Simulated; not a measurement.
Start of a relaxation of Be 8H (hcchhhcc) (a stacking that need not occur in nature):

```yaml
crystal:
  lattice:
    - [2.23241, 0.00000, 0.00000]
    - [-1.11620, 1.93332, 0.00000]
    - [0.00000, 0.00000, 14.58201]
  atoms:
    - { symbol: Be, position: [0.00000, 0.00000, 0.00000] }
    - { symbol: Be, position: [0.66667, 0.33333, 0.12500] }
    - { symbol: Be, position: [0.33333, 0.66667, 0.25000] }
    - { symbol: Be, position: [0.00000, 0.00000, 0.37500] }
    - { symbol: Be, position: [0.33333, 0.66667, 0.50000] }
    - { symbol: Be, position: [0.00000, 0.00000, 0.62500] }
    - { symbol: Be, position: [0.33333, 0.66667, 0.75000] }
    - { symbol: Be, position: [0.66667, 0.33333, 0.87500] }
```

Method: PBE (plane waves to 420 eV, PAW). No spin–orbit coupling. Its k-point mesh 21×21×3, Fermi–Dirac width 0.05 eV.

Held fixed: nothing of the cell; free forces relaxed under 0.01 eV/Å.

### Question
What does it relax into, and how much energy is released?

### Answer
The energy falls by 0.029 eV, and the end has space group P-6m2, which the start had and the run cannot lower.

```yaml
crystal:
  lattice:
    - [2.25123, 0.00000, 0.00000]
    - [-1.12561, 1.94962, 0.00000]
    - [0.00000, 0.00000, 14.38502]
  atoms:
    - { symbol: Be, position: [0.00000, 0.00000, 0.00000] }
    - { symbol: Be, position: [0.66667, 0.33333, 0.12448] }
    - { symbol: Be, position: [0.33333, 0.66667, 0.25165] }
    - { symbol: Be, position: [0.00000, 0.00000, 0.37668] }
    - { symbol: Be, position: [0.33333, 0.66667, 0.50000] }
    - { symbol: Be, position: [0.00000, 0.00000, 0.62332] }
    - { symbol: Be, position: [0.33333, 0.66667, 0.74835] }
    - { symbol: Be, position: [0.66667, 0.33333, 0.87552] }
```
